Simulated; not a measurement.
The reference is TiS2 in the CdI2 type structure (space group P-3m1, No. 164; a = 3.297 Å, c = 5.337 Å; layered, stacked along the Cartesian z axis; relaxed with 0.1 eV smearing).

The values are results of DFT with PBEsol-D3(BJ), PAW potentials and a 420 eV plane-wave cutoff, no spin-orbit coupling, not measurements.

Base values:

```
Property    Value
--------  -------
Pressure  0.0 GPa
```

Perturbation: an isotropic linear strain of +0.91 %, atoms relaxed at fixed cell.

Problem. How does this affect the pressure and energy relative to the base?

Solution. The pressure (mean of the normal stresses, compression positive) goes from zero to -1.6 GPa; the energy increases by 2.3 meV/atom.

Stability against distortions was not tested. All final runs are without spin polarisation.
